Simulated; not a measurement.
# ZnCu2SnSe4 with two functionals, biaxial strain −1.79 %, plane normal [001], relaxed out of plane

Consider ZnCu$_{2}$SnSe$_{4}$ (space group I-4, No. 82; a = 5.764 Å, c = 11.526 Å). Axes: x, y, z lie along a, b, c of the conventional cell.

(Cell as relaxed with PBE.)

Levels (PAW, earlier PAW set): PBE (420 eV, no SOC); r2SCAN (500 eV, no spin-orbit coupling).

Each level relaxes its own structure.

| base | PBE | r2SCAN |
|---|---|---|
| volume per atom | 23.93 Å³ | 23.10 Å³ |
| lattice parameter a | 5.764 Å | 5.699 Å |

The change: compressive biaxial strain of 1.79 % in the plane normal to [001], as in epitaxy on a mismatched substrate; the out-of-plane cell vector and the atoms relax.

```tsv
quantity	PBE	r2SCAN
volume per atom	23.58 Å³	[?]
pressure (mean of the normal stresses, compression positive)	0.8 GPa	[?]
energy relative to the base (free energy F)	+3.3 meV/atom	[?]
```

Question: What does r2SCAN give?

Answer: 
- volume per atom, r2SCAN: 22.77 Å³
- pressure (mean of the normal stresses, compression positive), r2SCAN: 0.9 GPa
- energy relative to the base (free energy F), r2SCAN: +3.5 meV/atom

PBE's volume per atom lies 0.81 Å³ above r2SCAN's (3.5 %). Neither level is exact; r2SCAN is the comparison here, not a measurement.

A case with no gap was solved on a k-mesh chosen for an insulator, which is coarse for it. No phonon test of stability was made. All final runs are without spin polarisation.
